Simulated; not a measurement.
Adsorption energy and surface dipole of O2 on the 1x1 (101) surface of anatase TiO2 (cut with top plane O), one in a 2x1 cell, started at the site 'over Ti at depth 1.4 Å', worked from the runs' numbers; total energies count from the potentials' own zero.

Host crystal: anatase TiO2, with a band gap (PBE, scalar-relativistic without spin-orbit coupling).

These are PBE with D3(BJ) dispersion (plane waves to 420 eV, PAW) values and carry that method's errors.

Model: 38-atom slab, 9.4 Å thick at the start under the adsorbate (thin: gaps and levels are the slab's own), 3x4x1 mesh, Fermi-Dirac 0.01 eV, dipole correction, 14 atoms held, the rest relaxed; no symmetry held; spin-polarised from one start with parallel moments (other orders not tried), ending with about 2.0 μB a cell; orders that need a larger cell were not tried, no spin-orbit, no U. At the end no host atom lies within bonding distance. In D3-corrected PBE it is, or lies within 0.03 eV of, the lowest of the starts that converged.

| quantity | value |
|---|---|
| slab with the adsorbate | -44799.312 eV |
| clean slab, same cell and mesh | -43669.196 eV |
| reference, O2(g) | -1129.944 eV |
| area of the cell | 39.58 Å² |
| change of the step from the bottom to the top vacuum level | -0.309 eV |

Q: What is the adsorption energy against this reference?

A: E(slab + adsorbate) − E(slab) − E(reference) = -0.17 eV, so in this state the adsorbate is more stable than in the reference, at a coverage of 2.53 a nm².

Q: What dipole does adsorption add to the slab along the outward normal (Helmholtz relation, ε₀ = 0.005526 e/(V·Å))?

A: p = −ε₀·A·ΔV = 0.068 e·Å = 0.32 D; its positive end points to the vacuum, which lowers the vacuum level.
